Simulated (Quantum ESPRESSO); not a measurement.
**Quantum ESPRESSO run on Fe3Ge2 (P-6m2, 5 atoms in the cell): self-consistent single point**

Computed with PBEsol, PSlibrary PAW (PBE) pseudopotentials (plane waves; Quantum ESPRESSO 7.5).

Input as run:

```fortran
&CONTROL
   calculation = 'scf'
   prefix = 'fe3ge2'
   outdir = './out'
   pseudo_dir = './'
   tprnfor = .true.
   tstress = .true.
/
&SYSTEM
   ibrav = 0
   nat = 5
   ntyp = 2
   ecutwfc = 55
   ecutrho = 330
   occupations = 'smearing'
   smearing = 'marzari-vanderbilt'
   degauss = 0.019992
   nspin = 2
   starting_magnetization(1) = 0.500
   input_dft = 'pbesol'
/
&ELECTRONS
   conv_thr = 1.0d-10
   mixing_beta = 0.3
/
ATOMIC_SPECIES
Fe    55.8450  Fe.pbe-n-kjpaw_psl.1.0.0.UPF
Ge    72.6300  Ge.pbe-n-kjpaw_psl.1.0.0.UPF
ATOMIC_POSITIONS {angstrom}
Fe    0.0000000000    0.0000000000    3.6661231820
Fe    0.0000000000    0.0000000000    1.2522068180
Fe    2.0026351244    1.1562219282    0.0000000000
Ge    2.0026351244    1.1562219282    2.4591650000
Ge    0.0000000000    2.3124438563    0.0000000000
K_POINTS {automatic}
7 7 5  0 0 0
CELL_PARAMETERS {angstrom}
   4.0052702488     0.0000000000     0.0000000000
  -2.0026351244     3.4686657845     0.0000000000
   0.0000000000     0.0000000000     4.9183300000
```

The program printed (abridged):

```
     file Fe.pbe-n-kjpaw_psl.1.0.0.UPF: wavefunction(s)  4S 4P 3D renormalized

     Message from routine setup:
     using ibrav=0 with symmetry is DISCOURAGED, use correct ibrav instead
     G-vector sticks info
     --------------------
     sticks:   dense  smooth     PW     G-vecs:    dense   smooth      PW
     Sum        1285     859    253                46649    25333    4007

     bravais-lattice index     =            0
     lattice parameter (alat)  =       7.5689  a.u.
     unit-cell volume          =     461.1143 (a.u.)^3
     number of atoms/cell      =            5
     number of atomic types    =            2
     number of electrons       =        32.00
     number of Kohn-Sham states=           20
     kinetic-energy cutoff     =      55.0000  Ry
     charge density cutoff     =     330.0000  Ry
     scf convergence threshold =      1.0E-10
     mixing beta               =       0.3000
     number of iterations used =            8  plain     mixing
     Exchange-correlation= PBESOL
                           (   1   4  10   8   0   0   0)

     crystal axes: (cart. coord. in units of alat)
               a(1) = (   1.000000   0.000000   0.000000 )
               a(2) = (  -0.500000   0.866025   0.000000 )
               a(3) = (   0.000000   0.000000   1.227965 )

     reciprocal axes: (cart. coord. in units 2 pi/alat)
               b(1) = (  1.000000  0.577350 -0.000000 )
               b(2) = (  0.000000  1.154701  0.000000 )
               b(3) = (  0.000000 -0.000000  0.814356 )

     ./Fe.pbe-n-kjpaw_psl.1.0.0.UPF
     Pseudo is Projector augmented-wave + core cor, Zval =  8.0
     Shape of augmentation charge: PSQ
     Using radial grid of 1191 points,  6 beta functions with:
     Q(r) pseudized with 0 coefficients

     ./Ge.pbe-n-kjpaw_psl.1.0.0.UPF
     Pseudo is Projector augmented-wave + core cor, Zval =  4.0
     Shape of augmentation charge: PSQ
     Using radial grid of 1207 points,  4 beta functions with:
     Q(r) pseudized with 0 coefficients

     atomic species   valence    mass     pseudopotential
     Fe                8.00    55.84500     Fe( 1.00)
     Ge                4.00    72.63000     Ge( 1.00)

     Starting magnetic structure
     atomic species   magnetization
     Fe              0.500
     Ge              0.000

     12 Sym. Ops. (no inversion) found

   Cartesian axes

     site n.     atom                  positions (alat units)
         1        Fe     tau(   1) = (   0.0000000   0.0000000   0.9153248  )
         2        Fe     tau(   2) = (   0.0000000   0.0000000   0.3126398  )
         3        Fe     tau(   3) = (   0.5000000   0.2886751   0.0000000  )
         4        Ge     tau(   4) = (   0.5000000   0.2886751   0.6139823  )
         5        Ge     tau(   5) = (   0.0000000   0.5773503   0.0000000  )

     number of k points=    24  Marzari-Vanderbilt smearing, width (Ry)=  0.0200
                       cart. coord. in units 2pi/alat
        k(    1) = (   0.0000000   0.0000000   0.0000000), wk =   0.0040816
        k(    2) = (   0.0000000   0.0000000   0.1628711), wk =   0.0081633
        k(    3) = (   0.0000000   0.0000000   0.3257423), wk =   0.0081633
   [... 21 lines left out ...]

     Dense  grid:    46649 G-vectors     FFT dimensions: (  45,  45,  54)

     Smooth grid:    25333 G-vectors     FFT dimensions: (  36,  36,  45)

     Initial potential from superposition of free atoms

     starting charge      31.9969, renormalised to      32.0000

     Self-consistent Calculation

     iteration #  1     ecut=    55.00 Ry     beta= 0.30
     Davidson diagonalization with overlap
     ethr =  1.00E-02,  avg # of iterations =  2.0

     Threshold (ethr) on eigenvalues was too large:
     Diagonalizing with lowered threshold

     Davidson diagonalization with overlap
     ethr =  9.55E-04,  avg # of iterations =  2.6

     total energy              =    -740.35444144 Ry
     estimated scf accuracy    <       0.34872620 Ry

     total magnetization       =     7.04 Bohr mag/cell
     absolute magnetization    =     7.49 Bohr mag/cell

     iteration #  2     ecut=    55.00 Ry     beta= 0.30
     Davidson diagonalization with overlap
     ethr =  1.09E-03,  avg # of iterations =  3.0

     total energy              =    -740.26098365 Ry
     estimated scf accuracy    <       3.37875703 Ry

     total magnetization       =     6.10 Bohr mag/cell
     absolute magnetization    =     6.55 Bohr mag/cell

     iteration #  3     ecut=    55.00 Ry     beta= 0.30
     Davidson diagonalization with overlap
     ethr =  1.09E-03,  avg # of iterations =  2.1

     total energy              =    -740.46018067 Ry
     estimated scf accuracy    <       0.06354926 Ry

     total magnetization       =     6.73 Bohr mag/cell
     absolute magnetization    =     7.20 Bohr mag/cell

   [... 24 blocks of this kind left out ...]

     iteration # 28     ecut=    55.00 Ry     beta= 0.30
     Davidson diagonalization with overlap
     ethr =  6.18E-13,  avg # of iterations =  1.7

     total energy              =    -740.49165395 Ry
     estimated scf accuracy    <          5.3E-10 Ry

     total magnetization       =     5.64 Bohr mag/cell
     absolute magnetization    =     6.33 Bohr mag/cell

     iteration # 29     ecut=    55.00 Ry     beta= 0.30
     Davidson diagonalization with overlap
     ethr =  6.18E-13,  avg # of iterations =  4.1

     Magnetic moment per site  (integrated on atomic sphere of radius R)
     atom   1 (R=0.238)  charge=  6.0967  magn=  2.1305
     atom   2 (R=0.238)  charge=  6.0967  magn=  2.1305
     atom   3 (R=0.238)  charge=  6.2493  magn=  1.5112
     atom   4 (R=0.238)  charge=  1.5961  magn= -0.0758
     atom   5 (R=0.238)  charge=  1.6766  magn= -0.0598

     End of self-consistent calculation

 ------ SPIN UP ------------

          k = 0.0000 0.0000 0.0000 (  3135 PWs)   bands (ev):

    -1.2276   3.0360   5.4859   5.9865   5.9865   7.2416   7.6384   7.6384
     7.6929   7.6929   8.6193   8.6193   9.3992   9.3992   9.9261  10.1305
    10.1305  11.5599  12.9155  12.9155

          k = 0.0000 0.0000 0.1629 (  3160 PWs)   bands (ev):

    -1.0034   2.2524   6.0440   6.0651   6.0651   7.3749   7.3749   7.4976
     7.8938   7.8938   8.5299   8.5299   9.4784   9.4784   9.8264  10.0323
    10.0323  11.5581  13.2404  13.2404

   [... 22 blocks of this kind left out ...]

 ------ SPIN DOWN ----------

          k = 0.0000 0.0000 0.0000 (  3135 PWs)   bands (ev):

    -1.2121   3.0656   5.7192   6.9395   6.9395   8.5757   8.9553   8.9553
     9.1492   9.1492  10.0482  10.0482  11.3687  11.6300  11.6300  12.1569
    12.1569  13.3432  13.7645  13.7645

          k = 0.0000 0.0000 0.1629 (  3160 PWs)   bands (ev):

    -0.9870   2.2567   6.4635   7.0122   7.0122   8.6131   8.6131   8.8097
     9.4005   9.4005  10.1045  10.1045  11.2647  11.6189  11.6189  11.9907
    11.9907  12.8199  14.0874  14.0899

   [... 22 blocks of this kind left out ...]

     the Fermi energy is    10.8667 ev

!    total energy              =    -740.49165395 Ry
     estimated scf accuracy    <          2.2E-11 Ry
     smearing contrib. (-TS)   =      -0.00002492 Ry
     internal energy E=F+TS    =    -740.49162903 Ry

     The total energy is F=E-TS. E is the sum of the following terms:
     one-electron contribution =      -7.87092039 Ry
     hartree contribution      =      39.88178998 Ry
     xc contribution           =    -104.92287302 Ry
     ewald contribution        =    -131.32130978 Ry
     one-center paw contrib.   =    -536.25831582 Ry

     total magnetization       =     5.64 Bohr mag/cell
     absolute magnetization    =     6.33 Bohr mag/cell

     convergence has been achieved in  29 iterations

     Forces acting on atoms (cartesian axes, Ry/au):

     atom    1 type  1   force =     0.00000000   -0.00000000    0.00221017
     atom    2 type  1   force =    -0.00000000   -0.00000000   -0.00221017
     atom    3 type  1   force =     0.00000000    0.00000000    0.00000000
     atom    4 type  2   force =     0.00000000   -0.00000000    0.00000000
     atom    5 type  2   force =     0.00000000   -0.00000000    0.00000000

     Total force =     0.003126     Total SCF correction =     0.000002

          total   stress  (Ry/bohr**3)                   (kbar)     P=      -62.03
  -0.00040746   0.00000000  -0.00000000          -59.94        0.00       -0.00
   0.00000000  -0.00040746  -0.00000000            0.00      -59.94       -0.00
  -0.00000000  -0.00000000  -0.00045000           -0.00       -0.00      -66.20

   JOB DONE.
```

The run converged in 29 iterations.

The starting cell comes from a database of computed structures (which also holds hypothetical and non-ambient phases and stackings), without a prior relaxation at this level. The magnetic order is the one reached from the typed start; others were not searched systematically. With a pressure of about -6 GPa the cell is away from its equilibrium volume at this level.

Cost on one core of a shared machine: roughly 5 min.
